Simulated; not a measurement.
The reference is CsSnBr₃ in the cubic perovskite structure (space group Pm-3m, No. 221; a = 5.764 Å). Axes: x, y, z lie along the cube axes.

It is then changed as follows: uniaxial strain ε_zz = −4.13 %, all other strain components held at zero, atoms relaxed at fixed cell.

Levels (PAW, earlier PAW set): PBEsol (420 eV, no spin-orbit coupling); PBEsol+SOC (420 eV, noncollinear with spin-orbit coupling).

The geometry is relaxed with PBEsol.

PBEsol gap character: absent
PBEsol band gap: zero

Predict the gap character, band gap, electron mass and hole mass from PBEsol+SOC.

The gap character becomes indirect, A → M–A (86 % along) (PBEsol: absent); the band gap becomes 0.20 eV (PBEsol: zero); the electron mass is 0.11 mₑ along z, 0.13 mₑ across (off the special points); the hole mass is 0.48 mₑ along z, 0.21 mₑ across (at A).

Single points use the geometry relaxed with PBEsol. The mesh was chosen for an insulator and is coarse for the gapless case. Differences between runs with and without spin-orbit coupling are approximate. Effective masses come from finite differences of ±0.01 Å⁻¹. Stability against distortions was not tested. The runs without spin-orbit coupling are not spin-polarised. Many cubic perovskites are stable only at high temperature; tilts and polar distortions were not tested. A zero or small gap of CsSnBr3 can be the functional's error rather than a property of the material. k-point labels follow each cell's own Brillouin zone.
